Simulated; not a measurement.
The reference is Na in the bcc (W type) structure (space group Im-3m, No. 229; a = 4.2223 Å).

The other end (x = 1) is K in the bcc (W type) structure (space group Im-3m, No. 229): 76.31 Å³/atom, gap zero.

Calculations: plane-wave PAW DFT at the r2SCAN level (unnamed code 500 eV), spin-orbit coupling left out, earlier PAW set.

Before the change:

The shortest interatomic distance is 3.657 Å.

One thing is altered: K replaces 66.7 % of the Na, ordered in a cell of 3 atoms (starting symmetry I4/mmm) and fully relaxed.

Tabulated Pauling electronegativity and covalent radius: Na 0.93, 1.66 Å; K 0.82, 2.03 Å.

Starting cell:

```yaml
crystal:
  lattice:
    - [0.00000, -5.02446, 0.00000]
    - [0.00000, 0.00000, -5.02446]
    - [7.53669, 2.51223, 2.51223]
  atoms:
    - { symbol: Na, position: [0.00000, 0.00000, 0.00000] }
    - { symbol: K, position: [0.33333, 0.33333, 0.66667] }
    - { symbol: K, position: [0.66667, 0.66667, 0.33333] }
```

**Question.** Estimate the effect on the mixing energy, shortest interatomic distance and deviation of the volume from the linear.

**Answer.** The mixing energy comes out as +0.02 eV/atom (to 0.01 eV only: unlike meshes or grids); the shortest interatomic distance increases by 0.527 Å, from 3.657 Å to 4.184 Å; the deviation of the volume from the linear (Vegard-type) interpolation comes out as -1.5 %.

Each cell is one ordered arrangement of few atoms, which overstates ordering effects compared with a random alloy. Whether these cells are dynamically stable was not tested.
